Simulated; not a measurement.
Base system: AlRu in the CsCl type structure (space group Pm-3m, No. 221; relaxed with 0.1 eV smearing).

```yaml
crystal:
  lattice:
    - [2.98315, 0.00000, 0.00000]
    - [0.00000, 2.98315, 0.00000]
    - [0.00000, 0.00000, 2.98315]
  atoms:
    - { symbol: Al, position: [0.50000, 0.50000, 0.50000] }
    - { symbol: Ru, position: [0.00000, 0.00000, 0.00000] }
```

Cartesian axes are those of the cell as printed.

Computed with r2SCAN/PAW, spin-orbit coupling left out.

Strains are applied to the cell and any free atomic positions relax.

One change was made to it. Results:

The shortest interatomic distance increases by 0.041 bohr to 4.923 bohr; the pressure (mean of the normal stresses, compression positive) goes from zero to -5.1 GPa; the energy increases by 8.5 meV/atom.

**Question.** Which change produced these results?
A) uniaxial strain ε_zz = +0.50 %
B) uniaxial strain ε_zz = +2.00 %
C) uniaxial strain ε_zz = +1.50 %
D) uniaxial strain ε_zz = +2.50 %
E) uniaxial strain ε_zz = +1.00 %

**Answer.** D, uniaxial strain ε_zz = +2.50 %. For comparison, the energy relative to the base in the other runs: uniaxial strain ε_zz = +1.50 % gives +3.1 meV/atom; uniaxial strain ε_zz = +2.00 % gives +5.5 meV/atom; uniaxial strain ε_zz = +1.00 % gives +1.4 meV/atom; uniaxial strain ε_zz = +0.50 % gives +0.4 meV/atom.

Stability against distortions was not tested. The final runs are not spin-polarised.
